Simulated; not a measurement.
# Effect of holes 1.0×10^22 cm⁻³ on CdS

Start from CdS in the wurtzite structure (space group P6_3mc, No. 186; a = 4.1962 Å, c = 6.8295 Å).

The change: hole doping at 1.0×10^22 cm⁻³ (1.04 per cell), with a uniform compensating background at fixed cell and a 300 K Fermi–Dirac width.

Method: PBE, spin-orbit coupling left out. Settings: 16×16×9 k-points, 0.0259 eV Fermi–Dirac smearing.

| quantity | base | changed | shift |
|---|---|---|---|
| gap between the host's bands | 1.11 eV | 1.55 eV | +0.44 eV |
| gap character | direct at Γ | direct at Γ | – |
| largest internal atomic displacement | – | 0.005 Å | – |
| Fermi level relative to the doped band's edge (positive inside the band; to 0.05 eV) | – | +0.55 eV | – |

Final structure:

```
CdS
1.0
    4.19618     0.00000     0.00000
   -2.09809     3.63400     0.00000
    0.00000     0.00000     6.82953
Cd S
2 2
Cartesian
  0.00000   2.42266   6.82882
  2.09809   1.21133   3.41405
  0.00000   2.42266   2.56042
  2.09809   1.21133   5.97518
```
Cell charge +1.04143.

Carriers are added with a uniform compensating background; total energy and stress of such cells depend on the potential's zero and are not compared. Relaxations can't break the symmetry they start with, and stability was not tested.
